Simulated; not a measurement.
Worked example: self-consistent single point of Si2W (P1, 3 atoms in the cell) in the unnamed code.

Method: PBE, PAW files (plane waves; the unnamed code).

The change in words: lattice scaled by 0.98. Reference geometry:
```yaml
crystal:
  lattice:
    - [-1.60736, 1.60736, 3.90103]
    - [1.60736, -1.60736, 3.90103]
    - [1.60736, 1.60736, -3.90103]
  atoms:
    - { symbol: Si, position: [0.33363, 0.33916, 0.00222] }
    - { symbol: Si, position: [0.66594, 0.66311, 0.99620] }
    - { symbol: W, position: [0.00044, 0.99773, 0.00159] }
```

Reference input (self-consistent single point, DFT, PBE, plane waves, PAW files): basis.ecutwfc = 30.9 Ry; kpoints.mp_grid.grid = 7 7 9; hamiltonian.xc = pbe; hamiltonian.pseudopotentials = {kind: paw} (an earlier, softer set of the program's PAW files); scf.occupations.method = fermi_dirac; scf.occupations.width = 0.0073 Ry. This run's input differs from it in these lines:

```diff
@@ -2,5 +2,5 @@
   lattice:
-    - [-1.60736500, 1.60736500, 3.90103000]
-    - [1.60736500, -1.60736500, 3.90103000]
-    - [1.60736500, 1.60736500, -3.90103000]
+    - [-1.57521800, 1.57521800, 3.82300900]
+    - [1.57521800, -1.57521800, 3.82300900]
+    - [1.57521800, 1.57521800, -3.82300900]
   atoms:
```

Log, with long lists cut:

```
SCF iter   1: F=—  HF=-11658.660318 eV  |F-HF|=—  |Δ(HF+E_count)|=         —  Δρ=5.06e-2  dr2=9.19e-1  ethr=3.10e-3  ⟨swp⟩=5.9  Hψ=20447  notcnv=0
all-band conjugate gradients solve this SCF's bands
preconditioner: auto → Kerker (q_TF=auto, 2.491 Å⁻¹)
SCF iter   2: F=—  HF=-11658.435962 eV  |F-HF|=—  |Δ(HF+E_count)|=   2.24e-1  Δρ=2.77e-2  dr2=2.15e-1  ethr=3.10e-3  ⟨swp⟩=2.1  Hψ=5980  notcnv=0
SCF iter   3: F=—  HF=-11658.369752 eV  |F-HF|=—  |Δ(HF+E_count)|=   6.62e-2  Δρ=6.50e-3  dr2=1.23e-2  ethr=9.78e-4  ⟨swp⟩=2.9  Hψ=6179  notcnv=0
SCF iter   4: F=—  HF=-11658.366189 eV  |F-HF|=—  |Δ(HF+E_count)|=   3.56e-3  Δρ=5.37e-4  dr2=6.38e-5  ethr=5.58e-5  ⟨swp⟩=2.4  Hψ=5135  notcnv=0
SCF iter   5: F=—  HF=-11658.366182 eV  |F-HF|=—  |Δ(HF+E_count)|=   6.98e-6  Δρ=7.58e-5  dr2=2.07e-6  ethr=2.90e-7  ⟨swp⟩=2.1  Hψ=5208  notcnv=0
SCF iter   6: F=-11658.366182 eV  HF=-11658.366182 eV  |F-HF|=2.21e-8  |Δ(HF+E_count)|=   1.29e-7  Δρ=1.50e-5  dr2=7.83e-8  ethr=4.55e-10  ⟨swp⟩=6.9  Hψ=16790  notcnv=0
SCF 1 converged in 6 iterations: F = -11658.366182 eV  dr2 = 7.83e-8
Free energy (F): -11658.366182 eV
Internal energy: -11658.356428 eV  (E = F + TS)
E sigma→0 (E₀):  -11658.361305 eV
Entropy (-TS):   -0.009754 eV (-3.251 meV/atom)
Fermi energy:    17.883790 eV
--- Forces (eV/Å), atoms counted from 1 ---
  atom   1  Si    -0.18857619     0.10272248    -0.37421861
  atom   2  Si     0.14304816     0.03882851    -0.00556339
  atom   3  W      0.04552733    -0.14154813     0.37978655
--- Stress (GPa, compression-positive) ---
       19.146790      -0.058580       0.259920
       -0.058580      19.152082      -0.069185
        0.259920      -0.069185      23.906136
  P = ⅓ Tr σ = 20.7350 GPa (207.350 kbar)
  The stress holds the Pulay correction. Without it, at fixed plane waves, as pw.x and ABINIT print it: P = 20.6875 GPa
```

The run converged in 6 iterations. Against the reference run the free energy goes up by 59.4 meV/atom, the pressure goes from 4.22 to 20.74 GPa and the largest force goes from 0.328 to 0.431 eV/Å.

The starting cell comes from a database of computed structures (which also holds hypothetical and non-ambient phases and stackings), without a prior relaxation at this level. Its atoms were displaced at random from the sites of space group no. 139. For this run, on top of that: lattice scaled by 0.98. Spin polarisation is off. With a pressure of about 21 GPa the cell is away from its equilibrium volume at this level. The unnamed code's pressure includes its estimate of the finite-basis (Pulay) stress.

Keys are those of the unnamed code.
